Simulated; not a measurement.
## Convergence test for HfO2 (Fm-3m, 3 atoms in the cell)

```yaml
crystal:
  lattice:
    - [0.00000, 2.47104, 2.47104]
    - [2.47104, 0.00000, 2.47104]
    - [2.47104, 2.47104, 0.00000]
  atoms:
    - { symbol: Hf, position: [0.00000, 0.00000, 0.00000] }
    - { symbol: O, position: [0.75000, 0.75000, 0.75000] }
    - { symbol: O, position: [0.25000, 0.25000, 0.25000] }
```

Level of theory: PBE0, PAW files made with PBE (plane waves).

The starting cell comes from a database of computed structures (which also holds hypothetical and non-ambient phases and stackings), without a prior relaxation at this level. Its lattice was rescaled by a random factor within 2.5 % of one. Spin-orbit coupling is off. In the base run, with a pressure of about 22 GPa the cell is away from its equilibrium volume at this level. The program's pressure includes its estimate of the finite-basis (Pulay) stress.

Held fixed: basis.ecutwfc = 420 eV; hamiltonian.xc = pbe0; hamiltonian.pseudopotentials = {kind: paw} (the program's default PAW files); scf.occupations.method = gaussian; scf.occupations.width = 0.02 eV.

ΔF is the free energy per atom less that of the last row (11 11 11).

```csv
kpoints.mp_grid.grid,ΔF (meV/atom),pressure (GPa),gap on the mesh (eV),k-points
5 5 5,-0.05,21.74,6.733,10
6 6 6,0.03,21.75,6.361,16
8 8 8,-0.03,21.76,6.361,29
11 11 11,0.00,21.75,6.452,56
```

Gap on the mesh: the densest mesh is not the best reference here. The even meshes 6 6 6 and 8 8 8 hold the zone-boundary points and agree at 6.361 eV. The odd meshes 5 5 5 and 11 11 11 miss these points, and with them the band edges, so their gaps come out too large (by 0.091 eV still at 11 11 11).

Pressure within 0.5 GPa of the last row: from kpoints.mp_grid.grid = 5 5 5 on, the coarsest one. The value it settles on is 21.8 GPa at this level of theory and with the other settings as held.

Gaps are taken between levels on the mesh.

Keys are those of the program.
